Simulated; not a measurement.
## Input and output of a self-consistent single point for HfS2 (P-3m1, 3 atoms in the cell) (unnamed code)

Method of the run: PBE, PAW files (plane waves; the unnamed code).

The input file:

Unnamed-code input:
```yaml
# HfS2
crystal:
  lattice:
    - [3.617094, 0.000000, 0.000000]
    - [-1.808547, 3.132495, 0.000000]
    - [0.000000, 0.000000, 6.018016]
  atoms:
    - { symbol: Hf, position: [0.000000, 0.000000, 0.000000] }
    - { symbol: S, position: [0.666667, 0.333333, 0.763950] }
    - { symbol: S, position: [0.333333, 0.666667, 0.236050] }
basis:
  ecutwfc: 420.0
kpoints:
  mp_grid: { grid: [7, 7, 4] }
hamiltonian:
  xc: pbe
  pseudopotentials: { paw: { folder: ./paw }, kind: paw }
scf:
  occupations: { method: fixed }
output:
  forces: true
  eigenvalues: true
  stress: true
```

Output, abridged:

```
WARN the atoms were moved onto the symmetric positions of the space group found under crystal.symmetry.tolerance 1.0e-5 (fractional …
WARN dft: RAYON_NUM_THREADS=1 ignored (pool sized by the plan → 1); use --threads N
Pseudopotentials: kind: paw
Pseudopotential: Hf, paw, valence charge 26
Pseudopotential: S, paw, valence charge 6
Crystal: 3 atoms, lattice volume = 68.187 Å³
Basis set: ecut = 420 eV, 1305 PW (Γ), exchange–correlation on 50×50×90 points (8 copies of the dense FFT grid, shifted against one another)
Bands: 23, of which v1, the nominal top of the filled ones, is band 19 counted from 1 (18 counted from 0)
Symmetry: 12 space group operations
Space group: P-3m1 (ITA 164), of the structure as read, at distance tolerance 4.1e-5 Å
k-points: 28 of 196
Initial density: superposition of atomic densities (chi_scale 0.1, normalization cell, long waves kept (reshape's long-wave potential 0.08 eV rms))
Initial wavefunctions: pseudopotential atomic-orbital guess
Eigensolver: davidson
Functional: x = pbe(κ = 0.804, μ = 0.2195149727645171), c = pbe(β = 0.06672455060314922)
SCF iter   1: F=—  HF=-17532.531022 eV  |F-HF|=—  |Δ(HF+E_count)|=         —  Δρ=5.89e-2  dr2=6.84e0  ethr=3.10e-3  ⟨swp⟩=4.8  Hψ=2550  notcnv=0  defer=50
all-band conjugate gradients solve this SCF's bands
preconditioner: auto → Resta (q_TF=auto, 2.475 Å⁻¹)
SCF iter   2: F=—  HF=-17531.200687 eV  |F-HF|=—  |Δ(HF+E_count)|=    1.33e0  Δρ=2.37e-2  dr2=6.53e-1  ethr=3.10e-3  ⟨swp⟩=3.2  Hψ=1524  notcnv=0  defer=48
SCF iter   3: F=—  HF=-17531.027701 eV  |F-HF|=—  |Δ(HF+E_count)|=   1.73e-1  Δρ=1.15e-2  dr2=1.32e-1  ethr=1.72e-3  ⟨swp⟩=2.0  Hψ=1122  notcnv=0  defer=52
SCF iter   4: F=—  HF=-17531.001209 eV  |F-HF|=—  |Δ(HF+E_count)|=   2.65e-2  Δρ=5.50e-3  dr2=2.20e-2  ethr=3.47e-4  ⟨swp⟩=2.1  Hψ=1238  notcnv=0  defer=52
SCF iter   5: F=—  HF=-17531.002821 eV  |F-HF|=—  |Δ(HF+E_count)|=   1.61e-3  Δρ=1.84e-3  dr2=2.78e-3  ethr=5.79e-5  ⟨swp⟩=2.0  Hψ=1114  notcnv=0  defer=56
SCF iter   6: F=—  HF=-17531.004563 eV  |F-HF|=—  |Δ(HF+E_count)|=   1.74e-3  Δρ=4.59e-4  dr2=1.95e-4  ethr=7.31e-6  ⟨swp⟩=2.0  Hψ=1120  notcnv=0  defer=56
SCF iter   7: F=—  HF=-17531.004915 eV  |F-HF|=—  |Δ(HF+E_count)|=   3.52e-4  Δρ=1.21e-4  dr2=1.99e-5  ethr=5.12e-7  ⟨swp⟩=2.0  Hψ=1202  notcnv=0  defer=48
SCF iter   8: F=—  HF=-17531.004963 eV  |F-HF|=—  |Δ(HF+E_count)|=   4.86e-5  Δρ=3.03e-5  dr2=6.95e-7  ethr=5.23e-8  ⟨swp⟩=2.1  Hψ=1075  notcnv=0  defer=28
SCF iter   9: F=-17531.004965 eV  HF=-17531.004965 eV  |F-HF|=1.64e-7  |Δ(HF+E_count)|=   1.76e-6  Δρ=9.01e-6  dr2=7.39e-8  ethr=2.63e-10  ⟨swp⟩=10.7  Hψ=3932  notcnv=0
SCF 1 converged in 9 iterations: F = -17531.004965 eV  dr2 = 7.39e-8
SCF converged after 9 iterations
Free energy (F): -17531.004965 eV
Harris-Foulkes:  -17531.004965 eV  (|F-HF|=1.64e-7)
Internal energy: -17531.004965 eV  (E = F + TS)
E sigma→0 (E₀):  -17531.004965 eV
Fermi energy:    8.104359 eV
--- Per-component energies (eV) ---
  E_band       = -241.208640
  E_kinetic    = 617.950226
  E_local      = -9709.510777  (includes V_loc(G=0)·N_el)
  E_nonlocal   = 130.230303
  E_hartree    = 4609.987247
  E_xc         = -444.547917
  E_vxc        = -420.412407  (∫ρ·V_xc dr)
  E_paw        = -8915.111711  (= ΣΔE_a)
  E_vpaw       = -79.437599  (= ΣTr[D̂ρ^β])
  E_aug_tail   = 0.000084  (compensation charges beyond the density's cutoff)
  E_ewald      = -3820.002421
  E_smearing   = -0.000000  (= −TS)
  E_closure    = 0.000000  (closes the sum)
  Σ components = -17531.004965   (vs F -17531.004965, Δ=0.00e0)
--- Forces (eV/Å), atoms counted from 1 ---
  atom   1  Hf    -0.00000000     0.00000000     0.00000000
  atom   2  S      0.00000000    -0.00000000    -0.45102982
  atom   3  S     -0.00000000     0.00000000     0.45102982
  max |Σ_I F_I| component: 9.25e-18 eV/Å
--- Stress (GPa, compression-positive) ---
        3.624359       0.000000       0.000000
        0.000000       3.624359      -0.000000
        0.000000      -0.000000       4.104259
  P = ⅓ Tr σ = 3.7843 GPa (37.843 kbar)
  The stress holds the Pulay correction. Without it, at fixed plane waves, as pw.x and ABINIT print it: P = 3.7501 GPa
--- Band table (eV; the first three rows and the last of 28) ---
  k-point 0: bands = ["-53.8022", "-22.4762", "-22.3551", "-22.3551", "-4.9942", "-3.9319", "-3.7296", "-3.7112", "-3.7112", "-3.7021", "-3.7021", "-3.6870", "-3.0483", "3.4689", "5.2850", "5.2850", "8.0518", "8.0886", "8.0886", "10.1310", [...]
  k-point 1: bands = ["-53.8022", "-22.4763", "-22.3551", "-22.3551", "-4.9190", "-3.9611", "-3.7296", "-3.7112", "-3.7112", "-3.7021", "-3.7021", "-3.6870", "-3.1595", "3.8557", "5.2980", "5.2980", "7.2902", "8.0423", "8.0423", "10.1153", [...]
  k-point 2: bands = ["-53.8022", "-22.4764", "-22.3551", "-22.3551", "-4.8294", "-4.0054", "-3.7296", "-3.7112", "-3.7112", "-3.7021", "-3.7021", "-3.6870", "-3.2670", "4.3985", "5.3112", "5.3112", "6.4752", "7.9966", "7.9966", "10.0995", [...]
  k-point 27: bands = ["-53.7947", "-22.5202", "-22.4664", "-22.4314", "-3.8547", "-3.8269", "-3.7178", "-3.7145", "-3.7112", "-3.7087", "-3.6935", "-3.3474", "-3.2158", "3.9986", "4.4054", "4.9910", "5.8724", "6.3021", "6.5695", "10.7932", [...]
```

The run converged in 9 iterations.

The starting cell comes from a database of computed structures (which also holds hypothetical and non-ambient phases and stackings), without a prior relaxation at this level. Its lattice was rescaled by a random factor within 2.5 % of one. Spin-orbit coupling is off. With a pressure of about 4 GPa the cell is away from its equilibrium volume at this level. The unnamed code's pressure includes its estimate of the finite-basis (Pulay) stress.
